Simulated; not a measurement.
# PbTe, response to strain

Consider PbTe in the rock salt structure (space group Fm-3m, No. 225; a = 6.534 Å). Axes: x, y, z lie along the cube axes.

Strains are applied to the cell and any free atomic positions relax; under biaxial strain the out-of-plane vector relaxes too.

Level of theory: r2SCAN/PAW, scalar-relativistic without spin-orbit coupling.

Notes on the quantities. in-plane stress: mean in-plane stress (compression positive).

```json
[
 {"case": "base", "band gap": "1.09 eV", "in-plane stress": "–", "ratio −ε⊥/ε∥": "–"},
 {"case": "biaxial strain −2.50 %, plane normal [111], relaxed out of plane", "band gap": "0.62 eV", "in-plane stress": "+1.7 GPa", "ratio −ε⊥/ε∥": "1.02"},
 {"case": "biaxial strain −2.08 %, plane normal [111], relaxed out of plane", "band gap": "0.71 eV", "in-plane stress": "+1.4 GPa", "ratio −ε⊥/ε∥": "1.02"},
 {"case": "biaxial strain −1.67 %, plane normal [111], relaxed out of plane", "band gap": "0.80 eV", "in-plane stress": "+1.1 GPa", "ratio −ε⊥/ε∥": "1.02"},
 {"case": "biaxial strain −1.25 %, plane normal [111], relaxed out of plane", "band gap": "0.88 eV", "in-plane stress": "+0.8 GPa", "ratio −ε⊥/ε∥": "1.02"},
 {"case": "biaxial strain −0.83 %, plane normal [111], relaxed out of plane", "band gap": "0.96 eV", "in-plane stress": "+0.5 GPa", "ratio −ε⊥/ε∥": "–"},
 {"case": "biaxial strain −0.42 %, plane normal [111], relaxed out of plane", "band gap": "1.02 eV", "in-plane stress": "+0.3 GPa", "ratio −ε⊥/ε∥": "–"}
]
```

Gaps are Kohn–Sham eigenvalue differences. Spin-orbit coupling, left out here, narrows the gap of PbTe strongly, so the gaps above are far wider than the measured one and only show the trend at this level. Whether these cells are dynamically stable was not tested.
